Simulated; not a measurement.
Start from MoSe₂ (space group P6_3/mmc, No. 194; a = 3.3054 Å, c = 13.0957 Å; layered, stacked along the Cartesian z axis).

The values are results of Kohn–Sham DFT with the r2SCAN+rVV10 functional, run with PAW and 500 eV plane waves, scalar-relativistic without spin-orbit coupling, not measurements.

Carriers are added at fixed cell with a uniform background; the Fermi–Dirac width is that of 300 K.

One change was made to it. Results:

The Fermi level relative to the doped band's edge (positive inside the band; to 0.05 eV) comes out as +0.65 eV; the gap character stays indirect, Γ → k = (0.188, 0.188, 0) in the run's primitive reciprocal basis; the gap between the host's bands grows by 0.025 eV to 1.01 eV.

**Question.** Which change produced these results?
A. electrons 5.0×10^21 cm⁻³
B. electrons 2.0×10^21 cm⁻³
C. holes 5.0×10^21 cm⁻³
D. electrons 3.0×10^21 cm⁻³

**Answer.** C, holes 5.0×10^21 cm⁻³. For comparison, the Fermi level from band edge in the other runs: electrons 5.0×10^21 cm⁻³ gives +0.40 eV; electrons 2.0×10^21 cm⁻³ gives +0.25 eV; electrons 3.0×10^21 cm⁻³ gives +0.30 eV.

Carriers are added with a uniform compensating background; total energy and stress of such cells depend on the potential's zero and are not compared; many-body gap narrowing is missing at this level. Gaps are read on the SCF mesh and a high-symmetry path. Stability against distortions was not tested.
